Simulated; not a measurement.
Abridged output:

```
Relaxation: its limit of steps is 50 (relax.max_steps)
Pseudopotential: Mo, paw, valence charge 14
Crystal: 1 atoms, lattice volume = 15.794 Å³
Basis set: ecut = 420 eV, 321 PW (Γ), exchange–correlation on 40×40×40 points (8 copies of the dense FFT grid, shifted against one another)
Bands: 11, of which v1, the nominal top of the filled ones, is band 7 counted from 1 (6 counted from 0)
Symmetry: 8 space group operations
k-points: 3375 of 24389
Functional: x = pbe(κ = 0.804, μ = 0.2195149727645171), c = pbe(β = 0.06672455060314922)
SCF iter   1: F=—  HF=-4956.031277 eV  |F-HF|=—  |Δ(HF+E_count)|=         —  Δρ=2.63e-3  dr2=5.85e-4  ethr=1.77e-3  ⟨swp⟩=5.0  Hψ=217109  notcnv=0
SCF iter   2: F=—  HF=-4956.031233 eV  |F-HF|=—  |Δ(HF+E_count)|=   4.41e-5  Δρ=1.29e-3  dr2=1.02e-4  ethr=4.18e-6  ⟨swp⟩=2.7  Hψ=86116  notcnv=0
SCF 1 converged in 8 iterations: F = -4956.031247 eV  dr2 = 8.62e-13
relax step   1: F+E_penalty+E_count = -4956.03124679 eV  Δ(F+E_penalty+E_count) = +0.000e0 eV  max|allowed force component| = 0.000e0 eV/Å  Δτ_max = 0.0000 Å  (8 SCF iters, accepted)
SCF converged after 8 iterations
Free energy (F): -4956.031247 eV
Internal energy: -4956.009343 eV  (E = F + TS)
E sigma→0 (E₀):  -4956.020295 eV
Entropy (-TS):   -0.021904 eV (-21.904 meV/atom)
Fermi energy:    20.853032 eV
--- Forces (eV/Å), atoms counted from 1 ---
  atom   1  Mo    -0.00000000     0.00000000     0.00000000
--- Stress (GPa, compression-positive) ---
        0.021608      -1.132489      -0.000000
       -1.132489       0.021608       0.000000
       -0.000000       0.000000       0.031642
  P = ⅓ Tr σ = 0.0250 GPa (0.250 kbar)
--- Relaxed structure (1 steps of the walk, 1 accepted, 0 SCFs on fresh bases) ---
  atoms:
    - { symbol: Mo, position: [0.0, 0.0, 0.0] }
```

**Question.** What was computed, and what are the main results?

**Answer.** Mo, 1 atom in the cell, with PBE/PAW, spin-orbit coupling left out. The last SCF converged to F = -4956.031247 eV, or -4956.0312 eV per atom, at a pressure of 0.03 GPa. The total energy compares only with runs of the same code, potentials and settings.

The cells carry an imposed strain or load. No phonon test of stability was made. All final runs are without spin polarisation. The cell was made from Mo in the bcc (W type) structure (space group Im-3m, No. 229) by this change: tensor shear ε_xy = +0.57 %.

Keys are those of the program.
